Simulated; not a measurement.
Method: PBE (plane waves to 420 eV, PAW).

Host crystal: hexagonal WC, a metal or without a clear band gap (PBE).

Plane-averaged electrostatic potential energy along the normal, in eV from the Fermi level, for Mg on the 1x1 (0001) surface of hexagonal WC (cut with top plane W), one in a 2x2 cell, started at the site 'over C at depth 1.4 Å':

(z (Å), V (eV)): (5.54, 4.89); (5.83, 4.89); (6.12, 4.88); (6.42, 4.87); (6.71, 4.85); (7.00, 4.81); (7.29, 4.72); (7.58, 4.54); (7.88, 4.17); (8.17, 3.43); (8.46, 1.97); (8.75, -0.93); (9.04, -6.98); (9.33, -14.79); (9.62, -20.08); (9.92, -20.32); (10.21, -15.69); (10.50, -9.53); (10.79, -8.29); (11.08, -10.01); (11.38, -8.57); (11.67, -6.93); (11.96, -11.61); (12.25, -18.25); (12.54, -21.45); (12.83, -19.39); (13.12, -13.18); (13.42, -7.44); (13.71, -8.00); (14.00, -9.76); (14.29, -8.01); (14.58, -7.47); (14.88, -13.21); (15.17, -19.40); (15.46, -21.44); (15.75, -18.21); (16.04, -11.56); (16.33, -6.93); (16.62, -8.58); (16.92, -9.99); (17.21, -8.23); (17.50, -9.45); (17.79, -15.66); (18.08, -20.37); (18.38, -20.24); (18.67, -15.04); (18.96, -7.26); (19.25, -1.28); (19.54, 1.23); (19.83, 1.89); (20.12, 1.12); (20.42, -0.43); (20.71, -0.95); (21.00, 0.09); (21.29, 1.42); (21.58, 2.12); (21.88, 2.54); (22.17, 2.81); (22.46, 2.96); (22.75, 3.05); (23.04, 3.10); (23.33, 3.13); (23.62, 3.15); (23.92, 3.15); (24.21, 3.16); (24.50, 3.16); (24.79, 3.16); (25.08, 3.16)

Set-up: 29 atoms, 8.4 Å thick at the start under the adsorbate (thin: gaps and levels are the slab's own); mesh 6x6x1; 0.1 eV smearing; dipole correction on; 12 atoms held, the rest relaxed; held to the start's symmetry, so lower structures may exist; no spin, no spin-orbit, no U, no dispersion correction. At the end it is bonded to 3 W. In PBE this state lies 0.08 eV over the lowest of the starts that converged ('hollow W-W-W').

Problem. The surface cell has an area of 29.58 Å². What dipole along the normal does the step between the two vacuum levels imply?

Solution. the top vacuum level lies 1.73 eV below the bottom one; p = −ε₀ A ΔV (ε₀ = 0.005526 e/(V·Å)) gives 0.28 e·Å a cell.
